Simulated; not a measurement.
**The (111) surface of C54 TiSi2 in its 1x1 cell (cut with top plane Ti, bottom plane Ti), outermost plane spacing 0.33 Å in the ideal cut**

These are PBE (plane waves to 420 eV, PAW) values and carry that method's errors.

Slab: 18 atoms, Si12Ti6, 10.3 Å thick at the start (thin: gaps and levels are the slab's own); k 8x8x1, smearing 0.1 eV, dipole-corrected; all atoms relaxed; start symmetry kept, larger cells not searched; no spin, no spin-orbit, no U.

The surface energy (mean of both faces) comes out as 2.15 J/m². The surface energy before relaxation is 2.29 J/m², the work function of the top face comes out as 3.30 eV and the energy released by relaxation comes out as 0.38 eV. The cost is roughly 7 core-minutes.
